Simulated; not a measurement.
Base system: Sr in the fcc (Cu type) structure (space group Fm-3m, No. 225).

```xyz
1
Lattice="0.0000 3.0145 3.0145 3.0145 0.0000 3.0145 3.0145 3.0145 0.0000" Properties=species:S:1:pos:R:3 pbc="T T T"
Sr     0.0000     0.0000     0.0000
```

Cartesian axes are those of the cell as printed.

Method: PBE (plane waves to 420 eV, PAW, no SOC).

Strains are applied to the cell and any free atomic positions relax.

One change was made to it. Results:

The pressure (mean of the normal stresses, compression positive) is nearly the same (0.0 GPa against 0.1 GPa); the shortest interatomic distance decreases by 2.1 pm to 424.2 pm; the energy is nearly the same.

### Question
Which change produced these results?
A) uniaxial strain ε_zz = −2.50 %
B) uniaxial strain ε_zz = −3.00 %
C) uniaxial strain ε_zz = −1.00 %

### Answer
C, uniaxial strain ε_zz = −1.00 %. For comparison, the energy relative to the base in the other runs: uniaxial strain ε_zz = −2.50 % gives +1.6 meV/atom; uniaxial strain ε_zz = −3.00 % gives +2.3 meV/atom.

Stability against distortions was not tested.

The program is a code for electronic structure.
